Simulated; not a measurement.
## Ta2O5 under a change: biaxial strain +1.01 %, plane normal [001], relaxed out of plane

Start from Ta2O5 (space group Pmmm, No. 47; a = 3.670 Å, b = 3.859 Å, c = 6.433 Å). Axes: x, y, z lie along a, b, c of the conventional cell.

Perturbation: tensile biaxial strain of 1.01 % in the plane normal to [001], as in epitaxy on a mismatched substrate; the out-of-plane cell vector and the atoms relax.

Computed with PBEsol (plane waves to 420 eV, PAW, spin-orbit coupling left out). k-mesh 7×7×4 (Γ-centred); smearing 0.05 eV (Fermi–Dirac).

The volume per atom grows by 0.19 Å³ (13.02 Å³ → 13.21 Å³) and the space group is still Pmmm (No. 47). The pressure (mean of the normal stresses, compression positive) goes from zero to -4.74 GPa and the band gap drops by 0.06 eV to 0.26 eV. The gap remains indirect: the valence band maximum moves from a point on the line S–R to S, while the conduction band minimum stays at X. Around the unstrained maximum the top valence band is nearly flat along S–R, so its exact place on that line means little. The smallest direct gap falls by 0.11 eV, from 0.53 eV to 0.42 eV. The width of the top valence band shrinks by 0.10 eV, from 1.56 eV to 1.46 eV and the out-of-plane strain amounts to -0.53 %. The ratio −ε⊥/ε∥ comes out as 0.52 and the mean in-plane stress (compression positive) amounts to -7.1 GPa.

With Ta present, leaving out spin-orbit coupling can change the band edges. Stability against distortions was not tested. The base started in Pccm and relaxed to Pmmm at this level. Real Ta2O5 is a wide-gap insulator. The small gap here comes from this idealised high-symmetry structure as well as from PBEsol, which underestimates gaps.

The program is a first-principles code.
